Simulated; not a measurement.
A bare Na wire along [110], 9 atoms a period, off equilibrium:

```xyz
9
Lattice="17.0000 0.0000 0.0000 0.0000 15.5000 0.0000 0.0000 0.0000 5.9397" Properties=species:S:1:pos:R:3 pbc="T T T"
Na     5.5301     5.6500     5.9397
Na     5.5301     7.7500     2.9699
Na     5.5301     9.8500     5.9397
Na     8.5000     5.6500     2.9699
Na     8.5000     7.7500     0.0000
Na     8.5000     9.8500     2.9699
Na    11.4698     5.6500     0.0000
Na    11.4698     7.7500     2.9699
Na    11.4698     9.8500     0.0000
```

The numbers are results of PBE (plane waves to 420 eV, PAW), not measurements. Mesh 1×1×12. No spin polarisation. Periodic along z alone, with about 11 Å of vacuum beside it. An idealised model, cut from the bulk lattice. Fermi–Dirac width 0.05 eV.

Problem. What forces act on the atoms (eV/Å, in the order given)?

Solution. 
```json
[
 {"atom": "Na1", "Fx": "0.085", "Fy": "0.071", "Fz": "0.000"},
 {"atom": "Na2", "Fx": "0.046", "Fy": "0.000", "Fz": "0.000"},
 {"atom": "Na3", "Fx": "0.085", "Fy": "-0.071", "Fz": "0.000"},
 {"atom": "Na4", "Fx": "0.000", "Fy": "0.010", "Fz": "0.000"},
 {"atom": "Na5", "Fx": "0.000", "Fy": "0.000", "Fz": "0.000"},
 {"atom": "Na6", "Fx": "0.000", "Fy": "-0.010", "Fz": "0.000"},
 {"atom": "Na7", "Fx": "-0.085", "Fy": "0.071", "Fz": "0.000"},
 {"atom": "Na8", "Fx": "-0.046", "Fy": "0.000", "Fz": "0.000"},
 {"atom": "Na9", "Fx": "-0.085", "Fy": "-0.071", "Fz": "0.000"}
]
```
